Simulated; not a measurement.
# A computed series for GaCuSe2: pressure series

The parent structure is GaCuSe2 in the chalcopyrite structure (space group I-42d, No. 122; a = 5.608 Å, c = 11.098 Å).

Cell and atoms are relaxed at each pressure.

Method: DFT with r2SCAN, PAW potentials and a 500 eV plane-wave cutoff, scalar-relativistic without spin-orbit coupling.

```csv
variant,hole mass,lattice parameter a,band gap,width of the top valence band
base,"0.083 mₑ along c, 0.68 mₑ across (at Γ)",5.608 Å,0.57 eV,0.93 eV
pressure 1.8 GPa,"0.094 mₑ along c, 0.64 mₑ across (at Γ)",5.563 Å,0.68 eV,0.98 eV
pressure 4.2 GPa,"0.11 mₑ along c, 0.60 mₑ across (at Γ)",5.510 Å,0.82 eV,1.05 eV
pressure 9 GPa,"0.12 mₑ along c, 0.54 mₑ across (at Γ)",5.422 Å,1.06 eV,1.17 eV
pressure 18 GPa,"0.15 mₑ along c, 0.46 mₑ across (at Γ)",5.297 Å,1.45 eV,1.36 eV
```

Load acts through the strain it causes; cell and atoms are relaxed under it. Masses are band curvatures over ±0.01 Å⁻¹ around the edge. No phonon test of stability was made. Competing high-pressure phases were not computed. The final runs are not spin-polarised.
